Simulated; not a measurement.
Worked example: self-consistent single point of YbAl2 (Fd-3m, 6 atoms in the cell) in the unnamed code.

Method of the run: PBEsol with spin-orbit coupling, PAW files made with PBE (plane waves; the unnamed code).

```xyz
6
Lattice="0.0000 3.9255 3.9255 3.9255 0.0000 3.9255 3.9255 3.9255 0.0000" Properties=species:S:1:pos:R:3 pbc="T T T"
Yb     1.9628     1.9628     1.9628
Yb     0.0000     0.0000     0.0000
Al     2.9441     4.9069     2.9441
Al     4.9069     4.9069     4.9069
Al     4.9069     2.9441     2.9441
Al     2.9441     2.9441     4.9069
```

Reference input (self-consistent single point, DFT, PBEsol, plane waves, PAW files made with PBE): basis.ecutwfc = 420 eV; kpoints.mp_grid.grid = 10 10 10; hamiltonian.xc = pbesol; hamiltonian.pseudopotentials = {kind: paw} (the program's default PAW files); scf.occupations.method = fermi_dirac; scf.occupations.width = 0.05 eV. This run's input differs from it in these lines:

Unnamed-code input:
```diff
@@ -19,3 +19,6 @@
   xc: pbesol
-  pseudopotentials: { paw: { folder: ./paw }, kind: paw }
+  pseudopotentials: { paw: { folder: ./paw }, kind: paw_fr }
+magnetization:
+  noncollinear: true
+  spin_orbit: true
 scf:
```

Output (repeated stretches shortened):

```
SCF iter   1: F=—  HF=-29486.996840 eV  |F-HF|=—  |Δ(HF+E_count)|=         —  Δρ=1.66e-1  dr2=2.95e1  dr2_m=0.00e0 (ungated)  ethr=3.10e-3  |M|=0.00e0 ∫|m|=0.00e0 μB  |m|>n=0.0e0 m-floor=0.0e0 τ_xc=0.0e0  β_m=0.30  ⟨swp⟩=7.8  Hψ=9528  notcnv=0  defer=4
all-band conjugate gradients solve this SCF's bands
preconditioner: auto → Kerker (q_TF=auto, 2.427 Å⁻¹)
spin=Noncollinear: Kerker preconditioning applied to the charge; magnetization (m_x, m_y, m_z) channels mix plain (no charge-response kernel on spin).
   [... lines left out ...]
SCF iter  17: F=—  HF=-29485.721514 eV  |F-HF|=—  |Δ(HF+E_count)|=   2.73e-8  Δρ=1.09e-5  dr2=1.36e-7  dr2_m=0.00e0 (ungated)  ethr=8.70e-10  |M|=0.00e0 ∫|m|=0.00e0 μB  |m|>n=0.0e0 m-floor=0.0e0 τ_xc=0.0e0  β_m=0.76  ⟨swp⟩=1.3  Hψ=1680  notcnv=0  defer=136
SCF iter  18: F=-29485.721514 eV  HF=-29485.721514 eV  |F-HF|=4.09e-9  |Δ(HF+E_count)|=   7.04e-9  Δρ=1.04e-6  dr2=1.51e-9  dr2_m=0.00e0 (ungated)  ethr=1.67e-10  |M|=0.00e0 ∫|m|=0.00e0 μB  |m|>n=0.0e0 m-floor=0.0e0 τ_xc=0.0e0  ⟨swp⟩=14.2  Hψ=8989  notcnv=0
SCF 1 converged in 18 iterations: F = -29485.721514 eV  dr2 = 1.51e-9
Magnetization: |M| = 0.0000 μB,  M = (+0.0000, +0.0000, +0.0000) μB
Absolute magnetization: 0.0000 μB (∫|m|)
  site 0: m = (+0.0000, +0.0000, +0.0000) μB, |m| = 0.0000 μB  (R = 1.34 Å)
  site 1: m = (+0.0000, +0.0000, +0.0000) μB, |m| = 0.0000 μB  (R = 1.34 Å)
  site 2: m = (+0.0000, +0.0000, +0.0000) μB, |m| = 0.0000 μB  (R = 1.15 Å)
  site 3: m = (+0.0000, +0.0000, +0.0000) μB, |m| = 0.0000 μB  (R = 1.15 Å)
  site 4: m = (+0.0000, +0.0000, +0.0000) μB, |m| = 0.0000 μB  (R = 1.15 Å)
  site 5: m = (+0.0000, +0.0000, +0.0000) μB, |m| = 0.0000 μB  (R = 1.15 Å)
Free energy (F): -29485.721514 eV
Internal energy: -29485.637225 eV  (E = F + TS)
E sigma→0 (E₀):  -29485.679370 eV
Entropy (-TS):   -0.084290 eV (-14.048 meV/atom)
Fermi energy:    10.350657 eV
   [... lines left out ...]
  atom   1  Yb     0.00000000     0.00000000     0.00000000
   [... zero for the other atoms too ...]
--- Stress (GPa, compression-positive) ---
       -2.103632      -0.000000      -0.000000
       -0.000000      -2.103632      -0.000000
        0.000000      -0.000000      -2.103632
  P = ⅓ Tr σ = -2.1036 GPa (-21.036 kbar)
  The stress holds the Pulay correction. Without it, at fixed plane waves, as pw.x and ABINIT print it: P = -2.1570 GPa
```

The run converged in 18 iterations. Against the reference run the pressure goes from -1.62 to -2.10 GPa.

The starting cell comes from a database of computed structures (which also holds hypothetical and non-ambient phases and stackings), without a prior relaxation at this level. Its lattice was rescaled by a random factor within 2.5 % of one. The unnamed code's pressure includes its estimate of the finite-basis (Pulay) stress.

Cost on one core of a shared machine: roughly 40 s.
